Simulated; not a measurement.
Base system: P in the black-P type structure (space group Cmce, No. 64; a = 3.350 Å, b = 9.898 Å, c = 3.827 Å; layered, stacked along the Cartesian y axis).

Computed with PBEsol-D3(BJ) (plane waves to 420 eV, PAW, no spin-orbit coupling). On relaxing at this level, c of the base shrank from 4.376 Å to 3.827 Å, and the relaxed cell has no band gap, whereas real black phosphorus is a semiconductor at ambient pressure.

One change was made to it. Results:

The density grows by 6.05 g/cm³, from 3.24 g/cm³ to 9.29 g/cm³; the shortest interatomic distance increases by 0.0995 Å (2.234 Å → 2.334 Å); the band gap is still zero.

Problem. Which change produced these results?
A. P → Co
B. P → Cu
C. P → Bi

Solution. B, P → Cu. For comparison, the shortest interatomic distance in the other runs: P → Co gives 2.274 Å; P → Bi gives 3.058 Å.

Co was run with parallel (ferromagnetic) moments, and other magnetic orders of it were not ruled out. No phonon test of stability was made. As relaxed here, Cu and Co are hypothetical phases, not in the database extracts checked. For Bi in this form, whether it has been made was not checked. Spin-polarised in the final run: Co; the other runs are not. Cu (to Fmmm) and Co (to Fmmm) changed shape or symmetry markedly on relaxing and may have left the parent's structure type. The D3 term's C6 switches between coordination references near this geometry, which can add small steps to energies. This is not the structure that Bi has at room temperature and ambient pressure.

The program is an electronic-structure code.
